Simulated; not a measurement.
## How far PBE and r2SCAN part for BP, biaxial strain +1.63 %, plane normal [001], relaxed out of plane

The reference is BP in the zinc blende structure (space group F-43m, No. 216; a = 4.5483 Å). Axes: x, y, z lie along the cube axes.

(Cell as relaxed with PBE.)

Levels (PAW, earlier PAW set): PBE (420 eV, without spin-orbit coupling); r2SCAN (500 eV, scalar-relativistic without spin-orbit coupling).

Each level relaxes its own structure.

```
base                        PBE      r2SCAN
-------------------  ----------  ----------
volume per atom        11.76 Å³    11.67 Å³
lattice parameter a  8.595 bohr  8.573 bohr
band gap                1.25 eV     1.41 eV
```

Now apply this change: tensile biaxial strain of 1.63 % in the plane normal to [001], as in epitaxy on a mismatched substrate; the out-of-plane cell vector and the atoms relax.

| quantity | PBE | r2SCAN |
|---|---|---|
| hole mass | 0.33 mₑ out of plane, 0.24 mₑ in plane (at Γ) | … |
| valence-band top at Γ (three highest levels, from the VBM) | 0.00, -0.22, -0.22 eV | … |
| out-of-plane strain | -0.70 % | … |
| mean in-plane stress (compression positive) | -5.9 GPa | … |

Problem. Predict the r2SCAN column.

Solution. 
- hole mass, r2SCAN: 0.31 mₑ out of plane, 0.23 mₑ in plane (at Γ)
- valence-band top at Γ (three highest levels, from the VBM), r2SCAN: 0.00, -0.23, -0.23 eV
- out-of-plane strain, r2SCAN: -0.66 %
- mean in-plane stress (compression positive), r2SCAN: -6.2 GPa

PBE's out-of-plane strain lies 0.04 % below r2SCAN's; PBE's in-plane stress lies 0.36 GPa above r2SCAN's. Neither level is exact; r2SCAN is the comparison here, not a measurement.

Effective masses come from finite differences of ±0.01 Å⁻¹. Semilocal Kohn–Sham gaps tend to fall short of experiment. Whether these cells are dynamically stable was not tested.
